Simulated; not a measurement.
composition Si15P, cell Si60P4, held well above this temperature first, at a temperature that wasn't checked against the liquidus, so perhaps supercooled [in the run: it was liquid; mean temperature 1498 K (target 1500 K)]; MD at a mean temperature of 1498 K and a mean pressure of -0.5 GPa, 8.3 ps sampled (in preparation the cell's shape was held), k-points: one point, (1/4, 1/4, 1/4), no spin polarisation or spin-orbit coupling.

Prepared at the same level. The solute's share, one atom in sixteen, is far above doping levels in devices. The cell wasn't fully relaxed to the target pressure: the run's mean is -0.5 GPa. On the run's last frame a denser k-mesh moved the forces by 0.107 eV/Å rms, the static pressure by 0.06 GPa and the free energy by 0 meV/atom, which is about how far such values are converged. Warnings of the run: stress scf threshold loose, symmetry auto disabled.

### Question
What is the computed Si-Si-Si angle; Si-P-Si angle; P-Si-Si angle (PBE run with an electronic-structure code; neighbours counted within 3.18 Å for Si-Si and 2.90 Å for P-Si)?

### Answer

- Si-Si-Si angle: mean 99°, spread 32°, most frequent near 88°
- Si-P-Si angle: mean 103°, spread 29°, most frequent near 94°
- P-Si-Si angle: mean 101°, spread 31°, most frequent near 92°
